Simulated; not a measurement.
Adsorption energy and surface dipole of Sc on the 1x1 (100) surface of rock-salt ZrN (cut with top plane N + Zr), one in a 2x1 cell, started at the site 'top N', worked from the runs' numbers; total energies count from the potentials' own zero.

Level of theory: PBE (plane waves to 420 eV, PAW).

Slab: 17 atoms, 7.0 Å thick at the start under the adsorbate (thin: gaps and levels are the slab's own); k 5x10x1, smearing 0.1 eV, dipole-corrected; 8 atoms held, the rest relaxed; start symmetry kept, larger cells not searched; no spin, no spin-orbit, no U, no dispersion correction. At the end it sits on N (2.10 Å), with four Zr at 3.19 Å; along the cell's short side the Sc atoms form rows, with 3.25 Å between neighbouring atoms in a row, so the energy includes Sc–Sc interaction. In PBE it is, or lies within 0.03 eV of, the lowest of the starts that converged.

```csv
quantity,value
slab with the adsorbate,-38701.959 eV
"clean slab, same cell and mesh",-36566.692 eV
"reference, an atom of hcp Sc",-2135.809 eV
area of the cell,21.11 Å²
change of the step from the bottom to the top vacuum level,0.430 eV
```

Question: What is the adsorption energy against this reference?

Answer: E(slab + adsorbate) − E(slab) − E(reference) = 0.54 eV, so in this state the adsorbate is less stable than in the reference, at a coverage of 4.74 a nm².

Question: What dipole does adsorption add to the slab along the outward normal (Helmholtz relation, ε₀ = 0.005526 e/(V·Å))?

Answer: p = −ε₀·A·ΔV = -0.050 e·Å = -0.24 D; its negative end points to the vacuum, which raises the vacuum level.
